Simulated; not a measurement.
# How the equilibrium volume per atom of TaS₂ (model structure, started from the 3R-MoS2 type, R3m, No. 160, 3 atoms in the cell) moves with the method

No measured value is used here.

| level (code) | value (Å³/atom) |
|---|---|
| PBE | 22.36 |
| PBEsol | [?] |
| PBE-D3(BJ) | 18.73 |

Task: What belongs in the gaps?

Result: 
- PBEsol, value (Å³/atom): 19.24

Density-functional levels without +SOC have no spin–orbit coupling. The program's density-functional and Hartree–Fock values are scalar-relativistic unless marked +SOC, with PAW data made under PBE.

A model structure was made by putting elements into a prototype or built by hand; it is no filed structure, need not be a known phase, and can be a saddle point held by its symmetry.
